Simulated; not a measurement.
We consider AlN (model structure, started from the alpha GeTe type, Fm-3m, No. 225, 2 atoms in the cell; like a known high-pressure phase), described by PBEsol (PAW).

Settings: plane-wave cutoff 500 eV, 16×16×16 k mesh, Fermi–Dirac smearing 0.05 eV, scalar-relativistic PAW data made under PBE.

Cell (relaxed at this level):

```
AlN
1.0
    1.43024     0.82575     2.33554
   -1.43024     0.82575     2.33554
    0.00000    -1.65150     2.33554
Al N
1 1
Direct
  0.75000   0.75000   0.75000
  0.25000   0.25000   0.25000
```

Q: Predict the band gap.

A: 
- band gap: 4.55 eV (on the SCF k mesh)

Computing time: roughly 30 core-seconds.

A model structure was made by putting elements into a prototype or built by hand; it is no filed structure, need not be a known phase, and can be a saddle point held by its symmetry.

The program is a quantum-chemistry and plane-wave code.
